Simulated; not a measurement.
## YN: response to strain

Start from YN in the rock salt structure (space group Fm-3m, No. 225; a = 4.896 Å). Axes: x, y, z lie along the cube axes.

Strains are applied to the cell and any free atomic positions relax.

Level of theory: r2SCAN (plane waves to 500 eV, PAW, without spin-orbit coupling).

Candidates:
(a) uniaxial strain ε_zz = −2.00 %
(b) uniaxial strain ε_zz = −3.00 %
(c) uniaxial strain ε_zz = −0.50 %
(d) uniaxial strain ε_zz = −2.50 %
(e) uniaxial strain ε_zz = −1.50 %

Notes on the quantities. energy relative to the base: free energy F.

### Question
Order them by energy relative to the base, lowest first.

### Answer
(c) uniaxial strain ε_zz = −0.50 % (+0.4 meV/atom), (e) uniaxial strain ε_zz = −1.50 % (+3.7 meV/atom), (a) uniaxial strain ε_zz = −2.00 % (+6.7 meV/atom), (d) uniaxial strain ε_zz = −2.50 % (+11 meV/atom), (b) uniaxial strain ε_zz = −3.00 % (+16 meV/atom)

Whether these cells are dynamically stable was not tested.

The program is a first-principles code.
